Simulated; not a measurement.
**InSb/CdTe (001) superlattice on InSb, mixed-cation interfaces in a 2x1 pattern**

A (001) superlattice of 6 double layers of InSb and 6 of CdTe (both in the zinc blende type), in-plane lattice that of InSb; at each interface one plane holds the two cations half and half, in a 2x1 pattern; the cell holds Cd12In12Sb12Te12.

Calculation: PBE (plane waves to 420 eV, PAW). No spin–orbit coupling; with elements this heavy it can move edges by tenths of an eV. Its k-point mesh 4×7×1, Fermi–Dirac width 0.01 eV.

```
Quantity                                                                                Result
-----------------------------------------------------------------------  ---------------------
period                                                                                 39.68 Å
in-plane lattice vector                                                                9.393 Å
strain of bulk CdTe held on this lattice, in plane and along the normal  +0.37 %, then -0.44 %
PBE gap of the superlattice over the mesh and listed points off it               under 0.05 eV
```

```
CELL_PARAMETERS angstrom
      9.39294     0.00000     0.00000
      0.00000     4.69647     0.00000
      0.00000     0.00000    39.67660
ATOMIC_POSITIONS crystal
  Cd 0.00000 0.00000 0.99933
  In 0.50000 0.00000 0.00501
  Sb 0.24205 0.00000 0.04164
  Sb 0.75795 0.00000 0.04164
  In 0.25328 0.50000 0.08329
  In 0.74672 0.50000 0.08329
  Sb 0.00000 0.50000 0.12436
  Sb 0.50000 0.50000 0.12579
  In 0.00000 0.00000 0.16619
  In 0.50000 0.00000 0.16733
  Sb 0.24862 0.00000 0.20853
  Sb 0.75138 0.00000 0.20853
  In 0.24890 0.50000 0.25025
  In 0.75110 0.50000 0.25025
  Sb 0.00000 0.50000 0.29237
  Sb 0.50000 0.50000 0.29164
  In 0.00000 0.00000 0.33420
  In 0.50000 0.00000 0.33333
  Sb 0.25176 0.00000 0.37549
  Sb 0.74824 0.00000 0.37549
  In 0.24236 0.50000 0.41727
  In 0.75764 0.50000 0.41727
  Sb 0.00000 0.50000 0.45988
  Sb 0.50000 0.50000 0.45802
  Cd 0.00000 0.00000 0.49762
  In 0.50000 0.00000 0.49922
  Te 0.25058 0.00000 0.54250
  Te 0.74942 0.00000 0.54250
  Cd 0.25421 0.50000 0.58428
  Cd 0.74579 0.50000 0.58428
  Te 0.00000 0.50000 0.62469
  Te 0.50000 0.50000 0.62673
  Cd 0.00000 0.00000 0.66657
  Cd 0.50000 0.00000 0.66816
  Te 0.24800 0.00000 0.70880
  Te 0.75200 0.00000 0.70880
  Cd 0.24829 0.50000 0.75041
  Cd 0.75171 0.50000 0.75041
  Te 0.00000 0.50000 0.79249
  Te 0.50000 0.50000 0.79126
  Cd 0.00000 0.00000 0.83415
  Cd 0.50000 0.00000 0.83275
  Te 0.25272 0.00000 0.87496
  Te 0.74728 0.00000 0.87496
  Cd 0.24782 0.50000 0.91650
  Cd 0.75218 0.50000 0.91650
  Te 0.00000 0.50000 0.95733
  Te 0.50000 0.50000 0.95915
```
